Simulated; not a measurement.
**Point defect Sc on the Al site + N vacancy in wurtzite AlN**

Calculation: PBE, PAW (plane waves to 420 eV). Cell: 96 sites, 3×2×2 repeats of a cell of 8 atoms; final energies on a 2×2×2 shifted mesh. Sites at the start: the Al site; N 1.91 Å away, along c. Energies of charged states are corrected for periodic images (point charge plus alignment at distant sites). Dielectric constants: PBE linear response of the host. Host gap at this level: 4.03 eV. Finite-size and sampling errors can reach tenths of an eV here. The semilocal functional narrows the gap, so deep levels can fall outside it. Spin–orbit coupling is left out. Each state is the lowest found from its start.

Formation energies E_f are given with the Fermi level at the valence-band maximum. Chemical conditions: Al-rich (Δμ(Al) = 0.00 eV, Δμ(N) = -2.74 eV, Δμ(Sc) = -1.81 eV, bounded by Al3Sc (Pm-3m); only phases computed here count, gases as isolated molecules at 0 K); N-rich (Δμ(Al) = -2.74 eV, Δμ(N) = 0.00 eV, Δμ(Sc) = -2.80 eV, bounded by wurtzite Al0.75Sc0.25N, ordered; only phases computed here count, gases as isolated molecules at 0 K). Rocksalt ScN, the stable scandium nitride, isn't among these phases. It would hold Δμ(Sc) lower under N-rich conditions, so the N-rich formation energies here are too low; the transition levels don't depend on this. Reference phases: Al: fcc Al, N: N2 molecule in a box, Sc: hcp Sc.

The name describes the start; the neighbours show where the atoms ended.

Charges with a result: +2, +1, 0, −1. Others weren't obtained, and one of them could lie lower, also by skipping a charge.

```tsv
charge	moment (μB)	largest move off a lattice site (Å)	neighbours of the last Sc atom of the defect at the end (Å)	image correction with alignment (eV)	E_f, Al-rich (eV)	E_f, N-rich (eV)	above the lowest spin state (eV)
+2†	1.0	0.28	N 2.01, N 2.01, N 2.02	0.93	–	–	0.00
+1	not spin-polarised	0.13	N 2.02, N 2.02, N 2.02	0.26	1.44	2.43	0.00
0	1.0	0.14	N 2.05, N 2.07, N 2.08, Al 3.00, Al 3.00, Al 3.01	0.01	4.21	5.19	0.00
−1	2.0	0.20	N 2.11, N 2.11, N 2.12, Al 2.88, Al 2.88, Al 2.88	0.16	7.51	8.49	0.00
−1	not spin-polarised	0.18	N 2.08, N 2.11, N 2.11, Al 2.87, Al 2.91, Al 2.91	0.16	7.68	8.66	0.17
```

† Not settled in this cell, so no level is given: charge +2: level within 0.1 eV of a band edge or past it.

Transition levels above the valence-band maximum: ε(+1/0) = 2.77 eV; ε(0/−1) = 3.30 eV. On the lower envelope of the bound states, inside the gap: (+1/0) at 2.77 eV; (0/−1) at 3.30 eV.

Flagged in the runs: a host whose relaxation on this sampling wasn't shown to rest, a strain field that reaches the edge of the cell.

All states together cost around 90 core-minutes (rough).
